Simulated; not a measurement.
**Band offsets of GaN against BP**

Offsets in eV, GaN less BP, by the potential line-up in superlattices of n layers of BP and m of GaN; lattices are PBE's; HSE06 edges stand on the PBE line-up; where a layer carries a field, the mean of both interfaces. Materials are held in the type named, stable or not. Left-cation: the BP layer ends on B at both sides, so that B–N bonds join both interfaces; plain (110) interfaces are non-polar.

Methods: PBE (plane waves to 420 eV, PAW); HSE06 (plane waves to 420 eV, PAW). Geometries and values that name no level are of the first. No spin–orbit coupling; PBE gaps are too small against experiment. HSE06 ran on meshes of its own (6×6×5, 6×6×4, 6×5×6); its edges and gaps are taken over the mesh and over extra points off it, mostly where PBE has its edges.

| type and plane | in-plane lattice | n/m | interfaces | ΔEv PBE | ΔEc PBE | ΔEv HSE06 | ΔEc HSE06 |
|---|---|---|---|---|---|---|---|
| (1) zinc blende (001) | BP | 6/6 | left-cation | ___ | ___ | ___ | ___ |
| (2) zinc blende (001) | SiC | 6/6 | left-cation | -1.65 | -0.76 | -2.07 | -0.64 |
| (3) zinc blende (110) | BP | 7/7 | plain | -1.65 | -1.36 | -2.04 | -1.26 |
| (4) zinc blende (110) | SiC | 7/7 | plain | -1.74 | -0.57 | -2.17 | -0.45 |

**Question.** Complete the blanks.

**Answer.** 
- (1) zinc blende (001), ΔEv PBE: -1.23
- (1) zinc blende (001), ΔEc PBE: -0.94
- (1) zinc blende (001), ΔEv HSE06: -1.63
- (1) zinc blende (001), ΔEc HSE06: -0.85
